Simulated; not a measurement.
The reference is BeTe in the zinc blende structure (space group F-43m, No. 216; a = 5.664 Å). Axes: x, y, z lie along the cube axes.

Calculations: PBE/PAW, spin-orbit coupling left out.

Strains are applied to the cell and any free atomic positions relax; under biaxial strain the out-of-plane vector relaxes too.

One change was made to it. Results:

```tsv
quantity	base	after
energy relative to the base (free energy F)	0 meV/atom	+1.3 meV/atom
band gap	2.03 eV	2.00 eV
pressure (mean of the normal stresses, compression positive)	0.01 GPa	-0.73 GPa
```

What was done to the base?
A) biaxial strain −2.50 %, plane normal [111], relaxed out of plane
B) biaxial strain +1.25 %, plane normal [111], relaxed out of plane
C) biaxial strain −1.25 %, plane normal [111], relaxed out of plane
D) biaxial strain +0.83 %, plane normal [111], relaxed out of plane

D, biaxial strain +0.83 %, plane normal [111], relaxed out of plane. For comparison, the energy relative to the base in the other runs: biaxial strain +1.25 %, plane normal [111], relaxed out of plane gives +2.9 meV/atom; biaxial strain −1.25 %, plane normal [111], relaxed out of plane gives +3.1 meV/atom; biaxial strain −2.50 %, plane normal [111], relaxed out of plane gives +13 meV/atom.

With Te present, leaving out spin-orbit coupling can change the band edges. Stability against distortions was not tested.
